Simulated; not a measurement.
## RbCl: response to strain

Base system: RbCl in the rock salt structure (space group Fm-3m, No. 225; a = 6.698 Å). Axes: x, y, z lie along the cube axes.

Strains are applied to the cell and any free atomic positions relax; under biaxial strain the out-of-plane vector relaxes too.

Levels (PAW): PBE (420 eV, spin-orbit coupling left out); r2SCAN (500 eV, without spin-orbit coupling).

The base cell above is that of PBE; each level relaxes its own structures.

```json
[
 {"case": "biaxial strain −3.15 %, plane normal [001], relaxed out of plane", "shift of the gap caused by the change, PBE": "+0.14 eV", "shift of the gap caused by the change, r2SCAN": "+0.15 eV"},
 {"case": "biaxial strain −2.39 %, plane normal [111], relaxed out of plane", "shift of the gap caused by the change, PBE": "+0.04 eV", "shift of the gap caused by the change, r2SCAN": "+0.03 eV"},
 {"case": "biaxial strain −2.12 %, plane normal [111], relaxed out of plane", "shift of the gap caused by the change, PBE": "+0.04 eV", "shift of the gap caused by the change, r2SCAN": "+0.03 eV"},
 {"case": "isotropic strain −5.71 %", "shift of the gap caused by the change, PBE": "+0.59 eV", "shift of the gap caused by the change, r2SCAN": "+0.63 eV"},
 {"case": "isotropic strain −0.84 %", "shift of the gap caused by the change, PBE": "+0.08 eV", "shift of the gap caused by the change, r2SCAN": "+0.08 eV"},
 {"case": "isotropic strain −0.58 %", "shift of the gap caused by the change, PBE": "+0.05 eV", "shift of the gap caused by the change, r2SCAN": "+0.06 eV"},
 {"case": "uniaxial strain ε_zz = +0.51 %", "shift of the gap caused by the change, PBE": "-0.02 eV", "shift of the gap caused by the change, r2SCAN": "-0.02 eV"},
 {"case": "uniaxial strain ε_zz = +2.85 %", "shift of the gap caused by the change, PBE": "-0.09 eV", "shift of the gap caused by the change, r2SCAN": "-0.10 eV"},
 {"case": "strain tensor (xx, yy, zz, yz, xz, xy) = (−1.95, +0.70, +2.00, +0.28, −0.14, +0.69) %", "shift of the gap caused by the change, PBE": "-0.05 eV", "shift of the gap caused by the change, r2SCAN": "-0.06 eV"},
 {"case": "strain tensor (xx, yy, zz, yz, xz, xy) = (+0.62, −1.94, +1.08, +1.91, +0.37, −1.00) %", "shift of the gap caused by the change, PBE": "-0.04 eV", "shift of the gap caused by the change, r2SCAN": "-0.04 eV"},
 {"case": "strain tensor (xx, yy, zz, yz, xz, xy) = (+0.82, +0.14, −3.59, −0.86, +0.41, +0.02) %", "shift of the gap caused by the change, PBE": "+0.04 eV", "shift of the gap caused by the change, r2SCAN": "+0.03 eV"}
]
```

The two levels differ by at most about 0.04 eV. They put the cases in the same order.

Gaps are read on the SCF mesh and a high-symmetry path. Whether these cells are dynamically stable was not tested.
